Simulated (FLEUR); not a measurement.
A self-consistent single point of Ga₃Tc (I4/mmm, 4 atoms in the cell) with FLEUR.

Computed with PBEsol, all-electron FLAPW (FLEUR), scalar-relativistic valence.

```
CELL_PARAMETERS angstrom
     -1.89565     1.89565     4.04575
      1.89565    -1.89565     4.04575
      1.89565     1.89565    -4.04575
ATOMIC_POSITIONS crystal
  Ga 0.75000 0.25000 0.50000
  Ga 0.25000 0.75000 0.50000
  Ga 0.50000 0.50000 0.00000
  Tc 0.00000 0.00000 0.00000
```

Reference input (self-consistent single point, DFT, LDA (Vosko-Wilk-Nusair), all-electron FLAPW (FLEUR), scalar-relativistic valence): Kmax = 4.2 1/bohr; GmaxXC = 12.6 1/bohr; xcFunctional = vwn; jspins = 1; l_soc = F; mode = gauss; fermiSmearingEnergy = 0.00367493 Htr; mesh (inpgen div1-3) = 9 9 9; inpgen gamma flag = false; Gmax = 12.6 1/bohr; numbands = 0; maxIterBroyd = 15. This run's input differs from it in these lines:

```diff
@@ -16,3 +16,3 @@
 &comp jspins=1 /
-&exco xctyp='vwn' /
+&exco xctyp='PBEs' /
 &kpt div1=9 div2=9 div3=9 /
@@ -29,3 +29,3 @@
       <coreElectrons ctail="T" frcor="F" kcrel="0" coretail_lmax="0"/>
-      <xcFunctional name="vwn" relativisticCorrections="F"/>
+      <xcFunctional name="PBEs" relativisticCorrections="F"/>
       <magnetism jspins="1"/>
```

Log, with long lists cut:

```
 Iteration:     1   Distance:      14.92386736 me/bohr^3
 Iteration:     2   Distance:      11.13235746 me/bohr^3
 Iteration:     3   Distance:       5.87741256 me/bohr^3
 Iteration:     4   Distance:       3.28460819 me/bohr^3
 Iteration:     5   Distance:       2.96192392 me/bohr^3
   [... 11 lines left out ...]
 Iteration:    17   Distance:       0.00032131 me/bohr^3
 Iteration:    18   Distance:       0.00014819 me/bohr^3
 Iteration:    19   Distance:       0.00004890 me/bohr^3
 Iteration:    20   Distance:       0.00000806 me/bohr^3
 Run finished successfully
 Stop message:
   Structural relaxation: Done

[file out, last iteration]
             iter=     21
[...]
          total density-effective poten   -1.6268241047E+04
          total charge density-energy d   -3.4935034457E+02
 Updated energy parameters for spin:           1
[...]
 fermi energy and band-weighting factors:
    0.958460    0.977211

[...]
FERMIE:
          first approx. to ef    (T=0)  :   0.424678 htr   (energy of the highest occ. eigenvalue)
          number of occ. states  (T=0)  :       2025
          first approx. to seigv (T=0)  : -10.221526 htr
          sum of weights of occ. states :  27.002743
          sum of semicore charge        :   0.000000 e
          fermi energy=   0.42502 har   work function= -11.56549 ev
          number of valence electrons=  54.00000
   [... lines left out ...]
          total moment                 =     0.00000
 Direct bandgap for spin            1 :    5.3808290038472317E-003  Htr
   [... lines left out ...]
          interst. charge =       5.670485
          mt charge=             11.737253   11.742249   13.112760
          total charge  =   54.000000
               n    l     j    energy       weight
          atom type    1  (spin 1)
          0.00090649  electrons lost from core.

          total charge for spin  1=  136.000000
          interst. charge =       5.673161
          mt charge=             29.736359   29.741347   41.
```

The run converged in 20 iterations. FLEUR gives forces in its relaxation mode, with a further iteration, so its stop message speaks of a relaxation. 

The starting cell comes from a database of computed structures (which also holds hypothetical and non-ambient phases and stackings), without a prior relaxation at this level. Spin polarisation is off. Values depend on the basis (sphere radii, cutoffs, local orbitals), which need not be converged. The log's line on a gap gives a spacing of levels on this mesh, which the program prints for metals too.

These are the values that this program gave, and no reference: the default basis lacks the next d shell.

Cost on one core of a shared machine: roughly 9 min.
